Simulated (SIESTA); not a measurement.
## Several settings converged on a (001) slab of Y (cut from a parent of space group no. 194; 4 atoms in the cell)

```yaml
crystal:
  lattice:
    - [3.63905, 0.00000, 0.00000]
    - [-1.81953, 3.15151, 0.00000]
    - [0.00000, 0.00000, 22.56921]
  atoms:
    - { symbol: Y, position: [0.66667, 0.33333, 0.43672] }
    - { symbol: Y, position: [0.33333, 0.66667, 0.31016] }
    - { symbol: Y, position: [0.66667, 0.33333, 0.68984] }
    - { symbol: Y, position: [0.33333, 0.66667, 0.56328] }
```

Base method: GGA PBE, numerical atomic orbitals DZP, PseudoDojo PBE standard norm-conserving potentials (rewritten from UPF to PSML) run with SIESTA.

Base settings: XC.functional = GGA; XC.authors = PBE; potentials = PseudoDojo PBE standard; PAO.BasisSize = DZP; PAO.EnergyShift = 0.01 Ry; MeshCutoff = 300 Ry; kgrid.MonkhorstPack = 10 10 1; OccupationFunction = MP; OccupationMPOrder = 0; ElectronicTemperature = 1160.45 K.

Core times come from one kind of shared machine, to one figure; runs under 30 s give none.

**The vacuum**

The mesh stays at the base's, so the ladder's end is converged at best in this setting alone.

Only quantities that move along the ladder and can be compared are tabulated; forces are left out, as grid noise moves with the cell.

```csv
vacuum between outermost atoms (Å),free energy less the last step's (meV/atom)
3.0,-382.24
4.0,-259.96
5.0,-124.87
6.0,-29.06
7.0,-0.06
8.0,0.08
10.0,0.00
12.0,-0.01
14.0,0.00
17.0,0.00
20.0,-0.01
25.0,0.00
30.0,0.00
```

Smallest vacuum between outermost atoms (Å) that holds the free energy within 2 meV/atom of the last step, with all finer ones: 7.0; the step before is off by 29 meV/atom. The sudden flattening reflects the finite reach of SIESTA's orbitals: once those of facing slabs no longer overlap, most of their interaction is cut off. A basis that also fills the vacuum can need a wider gap.

**The k-point mesh**

Only quantities that move along the ladder and can be compared are tabulated.

```tsv
kgrid.MonkhorstPack	free energy less the last step's (meV/atom)	largest difference of a force vector from the last step's (eV/Å)	core time / last (rough)
2 2 1	-526.06	0.083	0.3
3 3 1	35.03	0.040	0.4
4 4 1	42.46	0.013	0.4
5 5 1	-0.27	0.055	0.3
6 6 1	-4.55	0.042	0.5
7 7 1	0.40	0.027	0.4
8 8 1	1.67	0.008	0.4
9 9 1	-1.67	0.013	0.4
10 10 1	-0.31	0.002	0.5
12 12 1	0.00	0.004	0.5
14 14 1	0.08	0.004	0.6
17 17 1	0.00	0.001	0.7
20 20 1	-0.03	0.000	0.7
23 23 1	-0.01	0.000	0.7
27 27 1	0.00	0.000	1
```

Coarsest kgrid.MonkhorstPack that holds the free energy within 1 meV/atom of the last step, with all finer ones: 10 10 1; the step before is off by 1.7 meV/atom.

Coarsest kgrid.MonkhorstPack that holds the forces within 0.02 eV/Å of the last step, with all finer ones: 8 8 1, at about 0.4 of the last step's time; the step before is off by 0.027 eV/Å.

**The depth of the slab**

On the (001) slab of Y (cut from a parent of space group no. 194; 2 atoms in the cell), and deeper slabs.

Surface energy = (E_slab − N e_bulk)/2A, with e_bulk from the bulk crystal on its finest mesh (2220 k-points); errors per atom of slab and bulk, whose meshes differ, grow with N.

The mesh stays at the base's, so the ladder's end is converged at best in this setting alone.

Only quantities that move along the ladder and can be compared are tabulated; forces are left out, as grid noise moves with the cell.

```tsv
atoms	unrelaxed surface energy (J/m²)	core time / last (rough)
2	1.117	–
4	1.152	0.2
6	1.152	0.4
8	1.149	0.6
10	1.149	1
```

Smallest size that holds the unrelaxed surface energy within 0.01 J/m² of the last step, with all finer ones: 4, at about 0.2 of the last step's time; the step before is off by 0.033 J/m².

On the base run: the starting cell has typed, rounded lattice constants, without a prior relaxation at this level. The slab is cut from that crystal, and its faces are unrelaxed. Its lattice was rescaled by up to half a per cent. Values carry the incompleteness of an atom-centred basis.
